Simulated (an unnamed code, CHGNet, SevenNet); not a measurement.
C axis length of NiAs-type CoSb at several levels of theory

No measured value is used here.

| level (code) | value (Å) |
|---|---|
| CHGNet-r²SCAN (CHGNet) | 5.012 |
| SevenNet-0 (SevenNet) | 5.214 |
| SevenNet-l3i5 (SevenNet) | 5.216 |
| LDA (unnamed code) | 5.081 |
| PBE (unnamed code) | 5.194 |
| PBEsol (unnamed code) | 5.119 |
| r²SCAN (unnamed code) | 5.154 |
| HSE06 (unnamed code) | 5.160 |
| PBE0 (unnamed code) | 5.151 |

The crystal itself was run without spin with LDA, PBE, PBEsol, r²SCAN, HSE06, PBE0. HSE06, PBE0: the run has no spin polarisation, so it can have missed a magnetic state. Cutoffs and k meshes differ between the levels. The unnamed code's density-functional and Hartree–Fock values are scalar-relativistic unless marked +SOC, with PAW data made under PBE.

Machine-learned potentials (CHGNet-r²SCAN, SevenNet-0, SevenNet-l3i5) are trained on DFT data, which may include these solids.

The unnamed code is a first-principles code.
